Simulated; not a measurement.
Start from MoSe$_{2}$ in the 2H-MoS2 type structure (space group P6_3/mmc, No. 194; a = 3.305 Å, c = 13.096 Å; layered, stacked along the Cartesian z axis). Axes: x lies along a and z along c of the hexagonal cell.

The values are results of DFT with r2SCAN+rVV10, PAW potentials and a 500 eV plane-wave cutoff, no SOC, not measurements.

Strains are applied to the cell and any free atomic positions relax; under biaxial strain the out-of-plane vector relaxes too.

One change was made to it. Results:

| quantity | base | after |
|---|---|---|
| smallest direct gap | 1.49 eV | 1.59 eV |
| band gap | 0.98 eV | 1.02 eV |

Question: Which change produced these results?
A. biaxial strain −3.43 %, plane normal [001], relaxed out of plane
B. strain tensor (xx, yy, zz, yz, xz, xy) = (−1.77, +1.78, +0.88, +1.19, −1.06, −0.68) %
C. isotropic strain −2.71 %
D. isotropic strain −2.91 %
E. biaxial strain +1.12 %, plane normal [001], relaxed out of plane

Answer: B, strain tensor (xx, yy, zz, yz, xz, xy) = (−1.77, +1.78, +0.88, +1.19, −1.06, −0.68) %. For comparison, the band gap in the other runs: isotropic strain −2.71 % gives 0.87 eV; biaxial strain −3.43 %, plane normal [001], relaxed out of plane gives 1.11 eV; isotropic strain −2.91 % gives 0.86 eV; biaxial strain +1.12 %, plane normal [001], relaxed out of plane gives 0.94 eV.

Whether these cells are dynamically stable was not tested.
